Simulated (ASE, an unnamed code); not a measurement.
SrTe (rock salt), cell Sr32Te32, begun in the crystal structure [in the CHGNet run: it stayed crystalline; mean temperature 303 K (target 300 K); density 4.61 g/cm³, volume +5 % from the start crystal's], 300 K. 6 frames were taken from MD with the machine-learned potential CHGNet 0.3.0 (ASE) and computed both with PBE, large-core Te run with the unnamed code and with the machine-learned potential CHGNet 0.3.0.

```json
{
  "plane_wave_cutoff": "420 eV",
  "k-points": "Γ only",
  "Fermi-Dirac width": "0.026 eV",
  "spin": "not polarised; no spin-orbit coupling"
}
```

The cell was prepared with CHGNet: settle: 800 steps of 3.0 fs, 300 K, Langevin with a Berendsen-type barostat every 10 steps; hold: 300 steps, 300 K, NVT (Langevin) at the mean cell. A crystal that survives a few picoseconds in a small periodic cell needn't be the stable phase at this temperature. On the run's last frame a denser k-mesh moved the forces by 0.029 eV/Å rms, the static pressure by -0.31 GPa and the free energy by -32 meV/atom, which is about how far such values are converged. Warnings of the run: datasets by core.

Q: Is the potential accurate for this state? Give its errors.

A: 
```json
{
 "rms force component in DFT": "0.37 eV/Å",
 "rms force difference, CHGNet less DFT": "0.155 eV/Å",
 "relative_force_difference": "41 %",
 "slope of CHGNet against DFT forces": "0.60",
 "rms_difference_of_relative_energies": "3.2 meV/atom",
 "spread of DFT energies over the frames": "6.4 meV/atom",
 "static pressure, CHGNet less DFT": "-0.35 GPa",
 "force_difference_by_element": "Sr 0.128, Te 0.178 eV/Å"
}
```
Forces are off by 41 % of their rms size. The potential was trained on another code's PBE and PBE+U relaxation paths of database crystals (MPtrj), so part of the difference is that of settings: a denser k-mesh moves the DFT forces of one frame by 0.029 eV/Å rms and its pressure by -0.31 GPa. Most of the pressure difference thus comes from the Γ-only mesh of the DFT runs and isn't an error of the potential, while the force difference is far larger than the mesh's effect.
